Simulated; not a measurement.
For cubic perovskite BaZrO3, PBE-D4 (PAW) gives:

| Item | Result |
|---|---|
| equilibrium lattice constant a | 4.207 Å |
| enthalpy of formation | -3.403 eV/atom |

A PBE-D4 run behind the formation enthalpy (static lattice, from bcc Ba, hcp Zr and O₂ gas) warned that a distance lies near a switch of the dispersion term, which can move that run's relaxed cell.

Q: What does r²SCAN+rVV10 (PAW) give for the same quantities?

A: 
- lattice constant a: 4.193 Å (shrinks by 0.3 %)
- formation enthalpy: -3.670 eV/atom (moves by -0.267 eV/atom)

For comparison: lattice constant a 4.191 Å (measured, temperature not stated, no zero-point or thermal correction; as tabulated in Evaestov et al. (2010), arXiv:1010.1170); formation enthalpy -3.689 eV/atom (measured, 298 K, not corrected to a static lattice, our sources range from -3.689 to -3.667; as tabulated in Friedrich et al. (2018), arXiv:1811.08952).

Changes are worked out from the printed values.

Unless a cell is named, each level is at its own relaxed cell (PBE-D4 14.89, r²SCAN+rVV10 14.75 Å³/atom).

The program's density-functional and Hartree–Fock values are scalar-relativistic unless marked +SOC, with PAW data made under PBE.
